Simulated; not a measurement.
A 243-atom cell of Ti on the Si site in alpha quartz, charge −1, off equilibrium (a step of a relaxation). Computed with PBE, PAW (plane waves to 420 eV). Γ-point k-points, spin-polarised from a moment of 1 μB. The relaxation began from the geometry relaxed at the charge before, with small random moves.

```
243
Lattice="15.063 0.000 0.000 -7.532 13.045 0.000 0.000 0.000 16.529" Properties=species:S:1:pos:R:3 pbc="T T T"
Ti    -1.163     2.024     1.839
Si     2.391     0.049     3.647
Si     1.446     2.305    -0.042
O     -1.035     3.275     3.137
O      0.503     1.768     1.081
O      1.480     1.171     4.345
O      0.871     3.730     4.894
O      3.328     0.726     2.507
O      2.917     2.594     0.596
Si    -1.187     2.056     7.337
Si     2.400     0.001     9.192
Si     1.333     2.305     5.534
O     -1.073     3.227     8.469
O      0.259     1.789     6.646
O      1.450     1.114     9.883
O      0.821     3.652    10.304
O      3.372     0.685     8.067
O      2.782     2.528     6.231
Si    -1.179     2.058    12.863
Si     2.454     0.004    14.637
Si     1.319     2.280    11.015
O     -1.045     3.212    14.008
O      0.254     1.790    12.150
O      1.545     1.181    15.285
O      0.866     3.675    15.786
O      3.425     0.648    13.498
O      2.758     2.545    11.722
Si    -3.714     6.429     1.834
Si    -0.052     4.407     3.753
Si    -1.194     6.602     0.003
O     -3.578     7.588     2.968
O     -2.279     6.147     1.118
O     -1.022     5.553     4.404
O     -1.716     8.063     4.849
O      0.827     4.980     2.549
O      0.239     6.863     0.711
Si    -3.717     6.431     7.348
Si    -0.126     4.332     9.175
Si    -1.193     6.689     5.548
O     -3.602     7.594     8.481
O     -2.276     6.166     6.660
O     -1.078     5.445     9.880
O     -1.676     7.999    10.289
O      0.813     5.031     8.035
O      0.224     6.972     6.274
Si    -3.704     6.439    12.849
Si    -0.102     4.341    14.692
Si    -1.194     6.629    11.002
O     -3.577     7.590    13.994
O     -2.274     6.166    12.142
O     -1.069     5.436    15.408
O     -1.666     7.988    15.822
O      0.809     5.035    13.543
O      0.242     6.889    11.707
Si    -6.245    10.816     1.841
Si    -2.639     8.721     3.679
Si    -3.714    10.981    -0.002
O     -6.107    11.986     2.965
O     -4.812    10.538     1.124
O     -3.604     9.846     4.339
O     -4.200    12.392     4.786
O     -1.674     9.385     2.542
O     -2.284    11.249     0.731
Si    -6.210    10.766     7.346
Si    -2.626     8.700     9.164
Si    -3.720    11.002     5.483
O     -6.080    11.938     8.478
O     -4.793    10.521     6.611
O     -3.566     9.819     9.882
O     -4.201    12.353    10.338
O     -1.692     9.393     8.027
O     -2.277    11.253     6.182
Si    -6.221    10.771    12.851
Si    -2.620     8.695    14.701
Si    -3.707    10.966    11.028
O     -6.070    11.953    13.961
O     -4.789    10.466    12.147
O     -3.582     9.794    15.427
O     -4.170    12.355    15.789
O     -1.680     9.401    13.577
O     -2.276    11.245    11.736
Si     3.886     2.089     1.817
Si     7.436     0.000     3.672
Si     6.366     2.277     0.009
O      3.955     3.254     2.960
O      5.357     1.801     1.194
O      6.484     1.112     4.393
O      5.851     3.655     4.811
O      8.354     0.690     2.524
O      7.817     2.564     0.677
Si     3.843     2.066     7.363
Si     7.414    -0.006     9.162
Si     6.351     2.271     5.517
O      3.959     3.235     8.490
O      5.284     1.806     6.655
O      6.447     1.114     9.850
O      5.881     3.681    10.281
O      8.376     0.683     8.044
O      7.790     2.556     6.224
Si     3.859     2.066    12.823
Si     7.410     0.015    14.687
Si     6.358     2.281    10.969
O      3.967     3.218    13.983
O      5.296     1.838    12.122
O      6.467     1.121    15.403
O      5.845     3.655    15.846
O      8.346     0.721    13.556
O      7.808     2.526    11.648
Si     1.310     6.397     1.855
Si     4.905     4.358     3.685
Si     3.812     6.616    -0.001
O      1.402     7.556     3.000
O      2.750     6.156     1.153
O      3.944     5.448     4.404
O      3.336     8.005     4.794
O      5.850     5.055     2.566
O      5.262     6.879     0.690
Si     1.308     6.426     7.372
Si     4.907     4.363     9.177
Si     3.815     6.625     5.514
O      1.437     7.545     8.550
O      2.736     6.169     6.650
O      3.969     5.471     9.893
O      3.345     8.015    10.355
O      5.836     5.051     8.032
O      5.255     6.920     6.210
Si     1.312     6.416    12.844
Si     4.901     4.336    14.699
Si     3.834     6.624    11.042
O      1.425     7.576    13.987
O      2.756     6.134    12.158
O      3.925     5.437    15.402
O      3.330     7.987    15.806
O      5.851     5.046    13.588
O      5.266     6.896    11.755
Si    -1.201    10.771     1.837
Si     2.369     8.675     3.657
Si     1.304    10.974    -0.008
O     -1.052    11.927     2.981
O      0.226    10.507     1.113
O      1.443     9.812     4.356
O      0.862    12.366     4.793
O      3.299     9.308     2.472
O      2.743    11.245     0.708
Si    -1.210    10.769     7.312
Si     2.370     8.685     9.227
Si     1.323    10.970     5.499
O     -1.077    11.930     8.451
O      0.238    10.499     6.605
O      1.401     9.788     9.920
O      0.809    12.347    10.312
O      3.299     9.377     8.080
O      2.761    11.218     6.217
Si    -1.204    10.785    12.866
Si     2.383     8.680    14.682
Si     1.297    10.970    11.030
O     -1.082    11.953    13.985
O      0.237    10.516    12.179
O      1.443     9.807    15.388
O      0.837    12.351    15.803
O      3.331     9.367    13.542
O      2.744    11.236    11.708
Si     8.861     2.068     1.822
Si    12.332    -0.091     3.721
Si    11.276     2.301    -0.083
O      8.993     3.222     2.954
O     10.290     1.810     1.124
O     11.439     1.074     4.347
O     10.886     3.642     4.797
O     13.288     0.431     2.557
O     12.761     2.583     0.541
Si     8.857     2.072     7.351
Si    12.431    -0.008     9.182
Si    11.358     2.256     5.511
O      8.972     3.231     8.496
O     10.300     1.811     6.665
O     11.489     1.108     9.900
O     10.884     3.659    10.312
O     13.386     0.677     8.061
O     12.814     2.509     6.194
Si     8.842     2.085    12.834
Si    12.399     0.000    14.671
Si    11.370     2.282    11.029
O      8.904     3.291    13.925
O     10.301     1.816    12.166
O     11.397     1.113    15.309
O     10.768     3.656    15.791
O     13.379     0.671    13.559
O     12.813     2.550    11.735
Si     6.328     6.423     1.833
Si     9.936     4.339     3.670
Si     8.830     6.643     0.002
O      6.460     7.606     2.946
O      7.766     6.138     1.127
O      8.976     5.439     4.380
O      8.377     7.995     4.775
O     10.875     5.044     2.546
O     10.272     6.893     0.703
Si     6.332     6.438     7.330
Si     9.924     4.347     9.191
Si     8.842     6.619     5.495
O      6.473     7.590     8.463
O      7.766     6.154     6.621
O      8.973     5.449     9.910
O      8.351     8.005    10.318
O     10.857     5.052     8.057
O     10.283     6.896     6.208
Si     6.344     6.427    12.883
Si     9.867     4.386    14.645
Si     8.839     6.625    11.037
O      6.453     7.596    14.014
O      7.776     6.168    12.177
O      8.947     5.523    15.354
O      8.333     8.045    15.861
O     10.861     5.050    13.538
O     10.287     6.913    11.723
Si     3.782    10.725     1.850
Si     7.407     8.707     3.671
Si     6.298    11.006     0.019
O      3.824    11.805     3.076
O      5.240    10.524     1.174
O      6.443     9.785     4.415
O      5.739    12.290     4.919
O      8.340     9.443     2.550
O      7.736    11.288     0.715
Si     3.812    10.745     7.372
Si     7.420     8.694     9.179
Si     6.299    10.914     5.566
O      3.946    11.931     8.478
O      5.258    10.401     6.711
O      6.464     9.815     9.871
O      5.843    12.354    10.325
O      8.391     9.377     8.063
O      7.741    11.229     6.247
Si     3.821    10.751    12.838
Si     7.390     8.729    14.720
Si     6.329    10.966    11.015
O      3.949    11.909    13.972
O      5.256    10.473    12.126
O      6.427     9.838    15.421
O      5.785    12.402    15.878
O      8.349     9.411    13.597
O      7.770    11.234    11.728
```

Q: Which atoms (counted from 1) feel the largest forces, and how much energy is released by the end of this relaxation?

A: 
| atom | Fx | Fy | Fz | size (eV/Å) |
|---|---|---|---|---|
| Si165 | 1.78 | -1.09 | 0.69 | 2.20 |
| O168 | -0.77 | 1.40 | 1.32 | 2.07 |
| O35 | 1.08 | 1.38 | -0.96 | 2.00 |
| Si29 | -1.74 | -0.83 | 0.14 | 1.93 |
Relaxation lowers the energy by 0.55 eV.
